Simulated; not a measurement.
# (Zn,Cd)S: CdZn7S8

A 16-atom cell of (Zn,Cd)S started in the zinc blende structure, site fractions Zn 0.875, Cd 0.125, short-range order -0.14 among the nearest mixed sites of the first mixed sublattice (0 is random, a negative value favours unlike neighbours), space group F-43m at the end, an ordered arrangement that its symmetry holds.

The mixing enthalpy is taken against the end members in the zinc blende type (which need not be the stable form of CdS), relaxed in the same cell and mesh.

Values marked by level come from PBE (plane waves to 420 eV, PAW); HSE06 (plane waves to 420 eV, PAW). Geometries and values that name no level are of the first. No spin–orbit coupling; PBE gaps are too small against experiment. Its k-point mesh 4×4×4, Fermi–Dirac width 0.01 eV. HSE06 ran on meshes of its own (3×3×3); its edges and gaps are taken over the mesh and over extra points off it, mostly where PBE has its edges.

volume per atom: 20.89 Å³
S–Zn bonds (within 1.22 times the sum of covalent radii): 2.370 Å on average, from 2.351 to 2.386 (28)
Cd–S bonds (within 1.22 times the sum of covalent radii): 2.502 Å on average, from 2.502 to 2.502 (4)
mixing enthalpy per site of the mixed sublattice: 26 meV
departure of the mean lattice parameter from Vegard's line: under 0.15 %, inside the noise of the relaxations
PBE gap over the mesh and listed points off it: 1.80 eV
HSE06 gap (3×3×3 mesh): 2.98 eV

```
CELL_PARAMETERS angstrom
      0.00000     5.50854     5.50854
      5.50854     0.00000     5.50854
      5.50854     5.50854     0.00000
ATOMIC_POSITIONS crystal
  Zn 0.00028 0.00028 0.99972
  Zn 0.00000 0.00000 0.50000
  Zn 0.00028 0.49972 0.99972
  Zn 0.00028 0.49972 0.50028
  Zn 0.49972 0.00028 0.99972
  Zn 0.49972 0.00028 0.50028
  Cd 0.50000 0.50000 0.00000
  Zn 0.49972 0.49972 0.50028
  S  0.12506 0.12506 0.12481
  S  0.12506 0.12506 0.62506
  S  0.10671 0.63110 0.13110
  S  0.12506 0.62481 0.62506
  S  0.63110 0.10671 0.13110
  S  0.62481 0.12506 0.62506
  S  0.63110 0.63110 0.13110
  S  0.63110 0.63110 0.60671
```
